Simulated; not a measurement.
Here is the system:

```xyz
2
Lattice="-0.0220 2.4478 2.4478 2.4478 -0.0220 2.4478 2.4258 2.4258 0.0000" Properties=species:S:1:pos:R:3 pbc="T T T"
N      0.0000     0.0000     0.0000
Y      2.4258     2.4258     2.4478
```

No spin polarisation.

Method: r2SCAN, scalar-relativistic without spin-orbit coupling. k-mesh 12×12×12 (Γ-centred); smearing 0.05 eV (Fermi–Dirac).

**Question.** What valence-band top at Γ (three highest levels, from the VBM) does the calculation give?

**Answer.** 0.00, -0.04, -0.08 eV.

**Question.** What smallest direct gap does the calculation give?

**Answer.** 0.93 eV.

**Question.** What is the computed space group?

**Answer.** Immm (No. 71).

**Question.** What pressure (mean of the normal stresses, compression positive) does the calculation give?

**Answer.** 0.0 kbar.

The cells carry an imposed strain or load. Stability against distortions was not tested. The cell was made from YN in the rock salt structure (space group Fm-3m, No. 225) by this change: tensor shear ε_xy = −0.90 %.
